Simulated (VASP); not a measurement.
Ba: transverse stress against strain

Ba (bcc, Im-3m, 63.493 Å³/atom and stress up to 0.02 GPa in the relaxed cell, cube axes along x, y and z) under an equal strain ε along x and y, with z held. PBE in VASP (plane waves, PAW), 480 eV, 12×12×12 Γ-centred mesh, Methfessel-Paxton smearing 0.10 eV. Stress is positive for a compressed cell.

Here s stands for strain and y for stress zz.

| strain (%) | stress zz (GPa) |
|---|---|
| -1.50 | 0.25 |
| -1.00 | 0.17 |
| -0.50 | 0.10 |
| 0.00 | 0.02 |
| 0.50 | -0.05 |
| 1.00 | -0.11 |
| 1.50 | -0.18 |
| 3.00 | ? |

Fit y against s with a straight line, and predict the withheld value at s = 3.00.

Means: s 0, y 0.029. About the means, the sum of products is -1.00000 and the sum of squares of s is 7.0000; the slope is their ratio. Least squares gives y = 0.029 - 0.1429·s. Residuals (row less fit): 0.007, -0.002, 0.000, -0.009, -0.008, 0.004, 0.005; standard error 0.007 (degrees of freedom: 5). The slope gives the elastic constant 2C12 = about 14 GPa. At the withheld row, y = 0.029 - 0.1429 × 3.0 = -0.400 GPa. The calculation gives -0.37 GPa, 0.030 GPa above the prediction (4.8 % of the range of y with the withheld value included). The row lies outside the fitted rows, so this is an extrapolation. From the scatter of the fitted rows alone, a prediction at this place has a standard error of 0.011 GPa, so the miss is 2.7 times that.

A polynomial of degree 2 through the 12 other runs of the series gives -0.37 there, so most of the miss is curvature that the fit leaves out. In a metal these values are sensitive to mesh and smearing; energies are taken to zero smearing, stresses follow the free energy. Rows are the converged runs of the series near zero and its far end, less any whose ions stayed unrelaxed beside relaxed ones; series whose fitted rows scatter by over a few per cent of the range, as at a crossing or softening among them, aren't shown in this form. Most that stay on the fit to the last digits aren't either.
